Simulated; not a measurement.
A structure of Cd(S,Se) alloy cell Cd2SSe (wurtzite start) off equilibrium:

```xyz
16
Lattice="8.5992 0.0000 0.0000 0.0000 7.4477 0.0001 0.0000 0.0001 7.0228" Properties=species:S:1:pos:R:3 pbc="T T T"
Cd     0.0925     2.5340    -0.0667
Cd     4.2071     2.5340    -0.0667
Cd     2.1498     6.2100     0.0139
Cd     6.4494     6.0994    -0.0646
Cd     2.1498     1.1330     3.5911
Cd     6.4494     1.2449     3.5112
Cd     4.2054     5.0177     3.5904
Cd     0.0942     5.0177     3.5904
Se     0.0440     2.5037     2.6217
Se     4.2556     2.5037     2.6217
S      2.1498     6.2094     2.5992
Se     6.4494     6.1609     2.6224
S      2.1498     1.2046     6.1554
Se     6.4494     1.2424     6.1859
S      4.2650     4.9833     6.1556
S      0.0346     4.9833     6.1556
```

Calculation: PBE (plane waves to 420 eV, PAW). No spin–orbit coupling. Its k-point mesh 3×4×4, Fermi–Dirac width 0.01 eV.

What forces act on the atoms (eV/Å, in the order given), and what is the pressure?


```
atom      Fx      Fy      Fz
----  ------  ------  ------
Cd1   -0.084  -0.075   0.047
Cd2    0.084  -0.075   0.047
Cd3    0.000   0.036   0.014
Cd4    0.000   0.111   0.054
Cd5    0.000   0.129  -0.165
Cd6    0.000   0.034  -0.102
Cd7    0.093  -0.078  -0.152
Cd8   -0.093  -0.078  -0.152
Se9    0.041  -0.007   0.089
Se10  -0.041  -0.007   0.089
S11    0.000   0.000   0.159
Se12   0.000   0.010   0.107
S13    0.000  -0.031   0.000
Se14   0.000   0.002  -0.066
S15   -0.100   0.016   0.016
S16    0.100   0.016   0.016
```

Pressure: -0.51 GPa.
